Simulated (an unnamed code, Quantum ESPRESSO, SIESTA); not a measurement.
# One structure in several programs: NiSb (P1, 4 atoms in the cell)

Self-consistent single point, at a second geometry (atoms moved at random). First geometry:

```
CELL_PARAMETERS angstrom
      1.97836    -3.42662     0.00000
      1.97836     3.42662     0.00000
      0.00000     0.00000     5.16488
ATOMIC_POSITIONS crystal
  Ni 0.00000 0.00000 0.50000
  Ni 0.00000 0.00000 0.00000
  Sb 0.33333 0.66667 0.25000
  Sb 0.66667 0.33333 0.75000
```

Second geometry:
```xyz
4
Lattice="1.9784 -3.4266 0.0000 1.9784 3.4266 0.0000 0.0000 0.0000 5.1649" Properties=species:S:1:pos:R:3 pbc="T T T"
Ni    -0.0784     0.0065     2.5708
Ni     0.0706    -0.0329     0.0522
Sb     1.9988     1.2331     1.2826
Sb     1.9658    -1.2067     3.8418
```

Shared settings, as the unnamed code writes them: kpoints.mp_grid.grid = 8 8 5; scf.occupations.method = gaussian; scf.occupations.width = 0.2 eV. Potentials and cutoffs stand in the table.

| code | model | ΔF from the first geometry (meV/atom) | pressure (GPa) | largest force (eV/Å) | cutoff |
|---|---|---|---|---|---|
| SIESTA | GGA PBE, numerical atomic orbitals DZP, PseudoDojo PBE standard norm-conserving potentials (rewritten from UPF to PSML) | 27.3 | 4.01 | 1.033 | grid 350 Ry |
| unnamed code | PBE, default PAW files | 23.9 | 1.84 | 0.899 | default |
| Quantum ESPRESSO | PBE, PSlibrary PAW (PBE) pseudopotentials | 24.5 | 1.51 | 0.923 | 50 Ry |

Size of the force on each atom (eV/Å): Sizes of forces hide their directions.

```json
[
 {"code": "SIESTA", "Ni1": "0.404", "Ni2": "0.809", "Sb3": "1.033", "Sb4": "0.554"},
 {"code": "unnamed code", "Ni1": "0.389", "Ni2": "0.758", "Sb3": "0.899", "Sb4": "0.481"},
 {"code": "Quantum ESPRESSO", "Ni1": "0.399", "Ni2": "0.776", "Sb3": "0.923", "Sb4": "0.492"}
]
```

On the unnamed code's run: spin-orbit coupling is off. Spin polarisation is off.

The spread over the programs that give each value: ΔF from the first geometry within 3.4 meV/atom; pressure within 2.50 GPa; largest force within 0.134 eV/Å.

SIESTA uses small atom-centred bases, whose incompleteness enters pressures, forces and empty levels differently from a plane-wave cutoff. The unnamed code's pressure is given at a fixed set of plane waves, as the other plane-wave codes print theirs; with its correction for the finite basis it is 1.90 GPa. In the pressure, SIESTA (by 2.34) lies more than 1 GPa from the median of the plane-wave programs. In the force vectors, SIESTA (by 0.123) lies more than 0.08 eV/Å from the median of the plane-wave programs.

The starting cell has typed, rounded lattice constants, without a prior relaxation at this level. Its lattice was rescaled by a random factor within 2.5 % of one. For this run, on top of that: atoms moved at random.

Left out of this page: CP2K (unsound by tests on forces, stress, charge or solver warnings).

Keys are those of the unnamed code.
